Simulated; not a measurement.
Levels about the gap of amorphous Nb$_{20}$O$_{40}$ (60 atoms in a cell of 991 Å³, 4.19 g/cm³; zone centre alone, so wide bands show as single levels with stretches between that a denser mesh fills), at the geometry that PBE relaxed, where it gives -2.1 GPa on a denser mesh. The participation number counts the atoms over which a state spreads; weights are charges in smoothed Voronoi cells. The levels come from a single point, so bond lengths are those of that geometry. Method of the levels: PBE, scalar-relativistic without spin-orbit coupling. Sampling: the zone centre alone; Fermi-Dirac width 0.02 eV; no spin polarisation. The usual formal charges leave 20 electrons over, so the level spacing at the Fermi energy parts defect or band states and needn't be the band gap. So small a spacing can be changed or closed by the bands' dispersion on a denser mesh, so it is a value of this cell and mesh.

It comes from a melt-quench run on a machine-learned potential (CHGNet), relaxed afterwards by DFT. O atoms were pushed apart under 1.9 Å during the dynamics, to hinder bonds among them. The hot cell started wider than the set density and was brought back towards it in steps. It is the lowest in DFT energy of 2 quenches. It is a model cell: composition and starting density were chosen by hand, and all elements were melted together. No dispersion term was used. Its density started from a set value of 4.19 and ended at 4.19 g/cm³. The simulated quench (nominally 170 K/ps over its main leg) is rapid and tends to freeze in more defects than a deposited or slowly cooled glass has. A cell of this size samples the disorder only roughly. The volume was held where the preparation left it, at a PBE pressure of -2.1 GPa (tension). Stress components on the final sampling reach 2.8 GPa. On a 2×2×2 Γ-centred mesh force components of up to 0.29 eV/Å stay, since the relaxation ran on the zone centre alone.

```tsv
E - E(highest filled), eV	filling	participation number	largest on	weight Nb	weight O
-0.94	filled	20.3	Nb, 6 neighbours	0.68	0.32
-0.73	filled	17.0	Nb, 6 neighbours	0.66	0.34
-0.52	filled	14.9	Nb, 7 neighbours	0.68	0.32
-0.46	filled	18.5	Nb, 5 neighbours	0.70	0.30
-0.33	filled	22.2	Nb, 6 neighbours	0.70	0.30
-0.15	filled	18.6	Nb, 6 neighbours	0.70	0.30
0.00	filled	11.8	Nb, 5 neighbours	0.71	0.29
0.27	empty	19.9	Nb, 6 neighbours	0.72	0.28
0.37	empty	25.1	Nb, 6 neighbours	0.72	0.28
0.51	empty	21.2	Nb, 5 neighbours	0.70	0.30
0.52	empty	20.0	Nb, 5 neighbours	0.70	0.30
0.59	empty	22.8	Nb, 5 neighbours	0.70	0.30
0.63	empty	23.1	Nb, 6 neighbours	0.70	0.30
0.73	empty	24.5	Nb, 6 neighbours	0.68	0.32
```

Most localised among these is the filled level at +0.00 eV, on a Nb atom, which has 5 neighbours (O 1.97 Å, O 2.07 Å, O 2.08 Å, O 2.10 Å, O 2.17 Å).
